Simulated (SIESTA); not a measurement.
Band structure of AlB₂ (P6/mmm, 3 atoms in the cell).

```yaml
crystal:
  lattice:
    - [1.51599, -2.62577, 0.00000]
    - [1.51599, 2.62577, 0.00000]
    - [0.00000, 0.00000, 3.28380]
  atoms:
    - { symbol: Al, position: [0.00000, 0.00000, 0.00000] }
    - { symbol: B, position: [0.33333, 0.66667, 0.50000] }
    - { symbol: B, position: [0.66667, 0.33333, 0.50000] }
```

Level of theory: GGA PBE, numerical atomic orbitals DZP, PseudoDojo PBE standard norm-conserving potentials (rewritten from UPF to PSML) (SIESTA).

Settings: XC.functional = GGA; XC.authors = PBE; potentials = PseudoDojo PBE standard; PAO.BasisSize = DZP; PAO.EnergyShift = 0.01 Ry; MeshCutoff = 300 Ry; kgrid.MonkhorstPack = 16 16 13; OccupationFunction = MP; OccupationMPOrder = 0; ElectronicTemperature = 136 meV; MaxSCFIterations = 150; SCF.Mixer.Method = Pulay; SCF.Mixer.Weight = 0.2; SCF.Mixer.History = 8.

The starting cell has typed, rounded lattice constants, without a prior relaxation at this level. Its lattice was rescaled by a random factor within 2.5 % of one. Values carry the incompleteness of an atom-centred basis.

Levels in eV from the Fermi level, bands 2 to 7:
| point | 2 | 3 | 4 | 5 | 6 | 7 |
|---|---|---|---|---|---|---|
| Γ | -5.16 | -1.72 | -1.72 | -0.70 | 3.18 | 3.18 |
| M | -11.08 | -4.72 | -1.46 | 0.97 | 1.16 | 3.29 |
| K | -9.98 | -9.32 | 0.21 | 0.21 | 4.21 | 4.21 |
| A | -11.27 | -1.07 | -1.07 | 4.32 | 4.32 | 6.49 |
| L | -9.56 | -6.90 | -5.15 | -4.01 | 3.57 | 4.60 |
| H | -8.34 | -8.07 | -5.23 | -5.23 | -1.75 | 8.69 |

Bands cross the Fermi level along this path, so the cell is metallic at this level.

Higher empty bands are left out: an atom-centred basis made for the valence describes them poorly.
